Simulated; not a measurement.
Base system: BeSe in the zinc blende structure (space group F-43m, No. 216).

```xyz
2
Lattice="0.0000 2.5888 2.5888 2.5888 0.0000 2.5888 2.5888 2.5888 0.0000" Properties=species:S:1:pos:R:3 pbc="T T T"
Be     0.0000     0.0000     0.0000
Se     1.2944     1.2944     1.2944
```

Cartesian axes are those of the cell as printed.

The values are results of PBE, without spin-orbit coupling, not measurements.

Modification: a pure shear with ε_xy = ε_yx = 0.0200, atoms relaxed at fixed cell.

Predict the stress tensor and what it implies for the stiffness.

Stress of the strained cell less that of the base (GPa, compression positive):
```
   0.12   -2.65    0.00
  -2.65    0.12    0.00
   0.00    0.00   -0.01
```

Then −Δσ/γ with γ = 2ε = 0.0400 gives secant stiffness values (nonlinear terms included at this strain): C66 ≈ 66 GPa.

As a check, the harmonic strain energy −½ V₀ Δσ:ε is 5.7 meV/atom; the computed energy rise is 5.7 meV/atom.

Whether these cells are dynamically stable was not tested.
